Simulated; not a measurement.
Start of a relaxation of fluorite-type NiSi2 (0 0 1) on silicon (0 0 1), B on 2 of 2 substrate sites at each interface (film strained to the substrate, faces as cut), prepared with a machine-learned potential:

```
CELL_PARAMETERS angstrom
      7.73575     0.00000    -0.10550
      0.00000     3.86787    -0.04206
      2.82104     0.00621    26.10437
ATOMIC_POSITIONS crystal
  Si 0.46537 0.89804 0.06022
  Si 0.96537 0.89804 0.06022
  B  0.23881 0.88473 0.01718
  B  0.73881 0.88473 0.01718
  Si 0.68604 0.41663 0.16294
  Si 0.18604 0.41663 0.16294
  Si 0.45280 0.40307 0.11082
  Si 0.95280 0.40307 0.11082
  Si 0.40522 0.93374 0.26744
  Si 0.90522 0.93374 0.26744
  Si 0.17101 0.92342 0.21519
  Si 0.67102 0.92342 0.21519
  Si 0.62676 0.44927 0.37215
  Si 0.12676 0.44927 0.37215
  Si 0.39180 0.43979 0.31979
  Si 0.89180 0.43979 0.31979
  Si 0.34880 0.96443 0.47673
  Si 0.84880 0.96443 0.47673
  Si 0.11362 0.95525 0.42457
  Si 0.61362 0.95525 0.42457
  B  0.57963 0.44099 0.56227
  B  0.07963 0.44099 0.56227
  Si 0.33420 0.47146 0.53095
  Si 0.83420 0.47146 0.53095
  Ni 0.05617 0.81093 0.78116
  Ni 0.55617 0.81093 0.78116
  Ni 0.33000 0.31755 0.68091
  Ni 0.83000 0.31755 0.68091
  Ni 0.01316 0.89005 0.97770
  Ni 0.51316 0.89005 0.97770
  Ni 0.28566 0.32405 0.87896
  Ni 0.78566 0.32405 0.87896
  Si 0.82093 0.80951 0.72917
  Si 0.32093 0.80951 0.72917
  Si 0.06613 0.30836 0.72935
  Si 0.56613 0.30836 0.72935
  Si 0.10219 0.20232 0.63141
  Si 0.60219 0.20232 0.63140
  Si 0.92861 0.70076 0.61730
  Si 0.42861 0.70076 0.61730
  Si 0.77498 0.83737 0.93398
  Si 0.27498 0.83737 0.93398
  Si 0.02013 0.37807 0.92938
  Si 0.52013 0.37807 0.92938
  Si 0.04965 0.32173 0.83175
  Si 0.54965 0.32173 0.83175
  Si 0.79262 0.82933 0.82839
  Si 0.29262 0.82933 0.82839
```

These are PBE (plane waves to 420 eV, PAW) values and carry that method's errors. Scalar-relativistic, without spin–orbit coupling; the runs are not spin-polarised. Its k-point mesh 4×7×1, Fermi–Dirac width 0.05 eV.

Held fixed: cell quantities a, b, gamma; free forces relaxed under 0.04 eV/Å.

Problem. What does it relax into, and how much energy is released?

Solution. The energy falls by 1.884 eV, and the end has space group P1.

```
CELL_PARAMETERS angstrom
      7.73451    -0.00184    -0.17422
     -0.00222     3.86460    -0.16466
      2.58807    -0.82338    26.06023
ATOMIC_POSITIONS crystal
  Si 0.44769 0.88010 0.06196
  Si 0.94769 0.88010 0.06196
  B  0.24981 0.85564 0.01290
  B  0.74981 0.85564 0.01290
  Si 0.68098 0.43231 0.16623
  Si 0.18098 0.43231 0.16623
  Si 0.44477 0.40601 0.11366
  Si 0.94477 0.40601 0.11366
  Si 0.40306 0.98418 0.27123
  Si 0.90306 0.98418 0.27123
  Si 0.16661 0.95860 0.21876
  Si 0.66661 0.95860 0.21876
  Si 0.62539 0.53609 0.37626
  Si 0.12539 0.53609 0.37626
  Si 0.38888 0.51043 0.32370
  Si 0.88888 0.51043 0.32370
  Si 0.35365 0.08915 0.48094
  Si 0.85365 0.08915 0.48094
  Si 0.11657 0.06231 0.42871
  Si 0.61657 0.06231 0.42871
  B  0.60996 0.64152 0.58388
  B  0.10996 0.64152 0.58388
  Si 0.30458 0.61387 0.53008
  Si 0.80458 0.61387 0.53008
  Ni 0.06554 0.73649 0.77443
  Ni 0.56554 0.73649 0.77443
  Ni 0.34182 0.18560 0.67239
  Ni 0.84182 0.18560 0.67239
  Ni 0.02297 0.83806 0.97815
  Ni 0.52297 0.83806 0.97815
  Ni 0.29137 0.28695 0.87621
  Ni 0.79137 0.28695 0.87621
  Si 0.82912 0.71116 0.72365
  Si 0.32912 0.71116 0.72365
  Si 0.07911 0.21064 0.72280
  Si 0.57911 0.21064 0.72280
  Si 0.10436 0.15938 0.61966
  Si 0.60436 0.15938 0.61966
  Si 0.85928 0.66064 0.62221
  Si 0.35928 0.66064 0.62221
  Si 0.78397 0.81387 0.93018
  Si 0.28397 0.81387 0.93018
  Si 0.02772 0.31363 0.92946
  Si 0.52772 0.31363 0.92946
  Si 0.05453 0.26242 0.82648
  Si 0.55453 0.26242 0.82648
  Si 0.80257 0.76181 0.82576
  Si 0.30257 0.76181 0.82576
```
